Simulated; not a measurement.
Starting structure for Ti on the 1x1 (111) surface of fcc Al, one in a 2x2 cell, started at the site 'hollow Al-Al-Al over Al at depth 2.3 Å'.

```
CELL_PARAMETERS angstrom
      5.71619     0.00000     0.00000
     -2.85810     4.95037     0.00000
      0.00000     0.00000    26.50000
ATOMIC_POSITIONS crystal
  Al 0.16667 0.33333 0.36842
  Al 0.16667 0.83333 0.36842
  Al 0.66667 0.33333 0.36842
  Al 0.66667 0.83333 0.36842
  Al 0.33333 0.16667 0.45674
  Al 0.33333 0.66667 0.45674
  Al 0.83333 0.16667 0.45674
  Al 0.83333 0.66667 0.45674
  Al 0.00000 0.00000 0.54326
  Al 0.00000 0.50000 0.54326
  Al 0.50000 0.00000 0.54326
  Al 0.50000 0.50000 0.54326
  Al 0.16667 0.33333 0.63158
  Al 0.16667 0.83333 0.63158
  Al 0.66667 0.33333 0.63158
  Al 0.66667 0.83333 0.63158
  Ti 0.00000 0.00000 0.72064
```

These are PBE (plane waves to 420 eV, PAW) values and carry that method's errors.

Model: 17-atom slab, 7.0 Å thick at the start under the adsorbate (thin: gaps and levels are the slab's own), 6x6x1 mesh, Fermi-Dirac 0.1 eV, dipole correction, 8 atoms held, the rest relaxed; start symmetry kept, larger cells not searched; spin-polarised, no spin-orbit, no U, no dispersion correction. Held atoms (counted from 1): 1, 2, 3, 4, 5, 6, 7, 8.

Task: Which atoms move most when this structure relaxes, how far, and what energy is gained?

Result: the energy falls by 0.55 eV; the adsorbate rearranged the host. The run ends with a moment of 1.5 μB a cell. At the end it is bonded to 3 Al. In PBE this state lies 0.06 eV over the lowest of the starts that converged ('top Al', where the adsorbate rearranged the host). Moves over a fifth of the largest (Å, atoms counted from 1):

```csv
atom,Δx,Δy,Δz
Al15,0.00,0.00,1.03
Ti17,0.00,0.00,-0.44
```

Path of the relaxation:

```csv
step,E − E_final (eV),largest force component (eV/Å)
1,0.553,1.509
2,0.274,0.897
3,0.159,0.274
4,0.091,0.218
6,0.016,0.118
7,0.002,0.068
8,0.000,0.011
9,0.000,0.011
```
